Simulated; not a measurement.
Start from InAs in the zinc blende structure (space group F-43m, No. 216).

```
CELL_PARAMETERS angstrom
      0.00000     3.09317     3.09317
      3.09317     0.00000     3.09317
      3.09317     3.09317     0.00000
ATOMIC_POSITIONS crystal
  In 0.00000 0.00000 0.00000
  As 0.25000 0.25000 0.25000
```

Cartesian axes are those of the cell as printed.

Calculations: PBE, no SOC.

Base values:

| Quantity | Result |
|---|---|
| Pressure | 0.0 GPa |
| Shortest interatomic distance | 2.679 Å |
| Band gap | zero |

Now apply this change: uniaxial strain ε_zz = −1.50 %, all other strain components held at zero; the atoms relax in the strained cell.

**Question.** What does the calculation give for the pressure after the change?

**Answer.** The pressure (mean of the normal stresses, compression positive) goes from zero to 0.8 GPa.

**Question.** Estimate the effect on the energy relative to the base.

**Answer.** The energy goes up by 1.5 meV/atom.

**Question.** Predict the new shortest interatomic distance.

**Answer.** The shortest interatomic distance drops by 0.0133 Å (2.679 Å → 2.665 Å).

**Question.** Predict the new band gap.

**Answer.** The band gap stays zero.

Whether these cells are dynamically stable was not tested. All final runs are without spin polarisation. Gaps under 0.05 eV, about the width of the smearing, are given as zero. The zero or small gap of InAs can change with the level of theory.
